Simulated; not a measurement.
Consider a (0001) superlattice of 10 layers of CdS and 6 of CdSe (both in the wurtzite type), in-plane lattice that of CdS; the cell holds Cd16S10Se6. Offsets are the edge of CdSe less that of CdS. Slopes are taken along +c, which points from Cd to the anion on the bonds parallel to the axis.

Levels used, each named beside its values: PBE (plane waves to 420 eV, PAW); HSE06 (plane waves to 420 eV, PAW). Geometries and values that name no level are of the first. Scalar-relativistic, without spin–orbit coupling; PBE gaps are too small against experiment. Its k-point mesh 9×9×1, Fermi–Dirac width 0.01 eV. HSE06 ran on meshes of its own (6×6×3); its edges and gaps are taken over the mesh and over extra points off it, mostly where PBE has its edges.

Problem. Predict its period, gap and band alignment.

Solution. 
```
Property                                                                                Result
-----------------------------------------------------------------------  ---------------------
period                                                                                 56.39 Å
in-plane lattice vector                                                                4.196 Å
strain of bulk CdSe held on this lattice, in plane and along the normal  -4.26 %, then +3.60 %
PBE gap of the superlattice over the mesh and listed points off it                     0.45 eV
slope of the mean potential energy in CdS                                       +1.0 MV/cm × e
slope of the mean potential energy in CdSe                                      -1.5 MV/cm × e
valence offset, CdSe less CdS (PBE)                                                   +0.64 eV
conduction offset, CdSe less CdS (PBE)                                                -0.05 eV
valence offset, CdSe less CdS (HSE06 edges on the PBE line-up)                        +0.71 eV
conduction offset, CdSe less CdS (HSE06 edges on the PBE line-up)                     -0.07 eV
```
